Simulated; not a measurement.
# Sc-slab (1×1) on GaN-ML (1×1), started at parallel, shifted by (1/3,2/3) (facing Sc atop N, held by symmetry; GaN-ML a predicted or substrate-bound sheet, here free; layers strained to one cell); the local minimum reached from a spacing of 2.1 Å, and from a farther start too

All values below come from PBE+D3(BJ) (plane waves to 420 eV, PAW). No spin–orbit coupling. Its k-point mesh 15×15×1, Fermi–Dirac width 0.05 eV. A dipole correction is on.

The gap between facing atomic planes is 2.22 Å and the step of the vacuum level across the stack (top less bottom) comes out as -0.10 eV. The in-plane strain of Sc-slab against the same thin slab relaxed alone is -1.0 % and the interaction energy of the frozen layers is -128.8 meV/Å². The end of the far start of the same cell comes out as spacing 2.22 Å, energy 0.0 meV/Å² against this one and the interaction energy without the D3 term at this geometry comes out as -91.0 meV/Å². The work functions of the lower and upper faces is 3.71 and 3.61 eV. The estimate of the barrier from a rigid shift of the sheet's edges is withheld, since binding this strong or this close can mix the sheet's bands with the metal's. The work function of the free Sc-slab face is 3.74 eV and the electron barrier by the Schottky–Mott rule, from the layers frozen as in the stack is 0.95 eV.

```xyz
6
Lattice="3.2070 0.0000 0.0000 -1.6035 2.7774 0.0000 0.0000 0.0000 28.7500" Properties=species:S:1:pos:R:3 pbc="T T T"
Ga     0.0000     1.8516     9.3481
N      1.6035     0.9258     9.2154
Sc     1.6035     0.9258    11.5721
Sc     0.0000     0.0000    14.2775
Sc     1.6035     0.9258    16.8735
Sc     0.0000     0.0000    19.4133
```
